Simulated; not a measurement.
Base system: MoSe$_{2}$ in the 2H-MoS2 type structure (space group P6_3/mmc, No. 194; layered, stacked along the Cartesian z axis).

```
MoSe2
1.0
    3.30541     0.00000     0.00000
   -1.65270     2.86257     0.00000
    0.00000     0.00000    13.09573
Mo Se
2 4
Direct
  0.33333   0.66667   0.25000
  0.66667   0.33333   0.75000
  0.33333   0.66667   0.62344
  0.66667   0.33333   0.12344
  0.66667   0.33333   0.37656
  0.33333   0.66667   0.87656
```

Cartesian axes are those of the cell as printed.

All numbers come from r2SCAN+rVV10, no spin-orbit coupling.

Strains are applied to the cell and any free atomic positions relax; under biaxial strain the out-of-plane vector relaxes too.

One change was made to it. Results:

The band gap drops by 0.04 eV (0.98 eV → 0.94 eV); the valence-band top at Γ (three highest levels, from the VBM) goes from 0.00, -0.98, -1.03 eV to 0.00, -0.92, -0.99 eV; the hole mass becomes 1.3 mₑ out of plane, 0.73 mₑ in plane (at Γ) (base: 1.2 mₑ along c, 0.83 mₑ across (at Γ)); the pressure (mean of the normal stresses, compression positive) goes from zero to -16.2 kbar; the gap character goes from indirect, Γ → k = (0.182, 0.182, 0) in the run's primitive reciprocal basis to indirect, Γ → K.

**Question.** What was done to the base?
(A) strain tensor (xx, yy, zz, yz, xz, xy) = (−1.77, +1.78, +0.88, +1.19, −1.06, −0.68) %
(B) isotropic strain −2.71 %
(C) biaxial strain +4.55 %, plane normal [001], relaxed out of plane
(D) biaxial strain +1.12 %, plane normal [001], relaxed out of plane

**Answer.** D, biaxial strain +1.12 %, plane normal [001], relaxed out of plane. For comparison, the band gap in the other runs: strain tensor (xx, yy, zz, yz, xz, xy) = (−1.77, +1.78, +0.88, +1.19, −1.06, −0.68) % gives 1.02 eV; biaxial strain +4.55 %, plane normal [001], relaxed out of plane gives 0.39 eV; isotropic strain −2.71 % gives 0.87 eV.

Effective masses come from finite differences of ±0.01 Å⁻¹. No phonon test of stability was made. k-point labels follow each cell's own Brillouin zone.
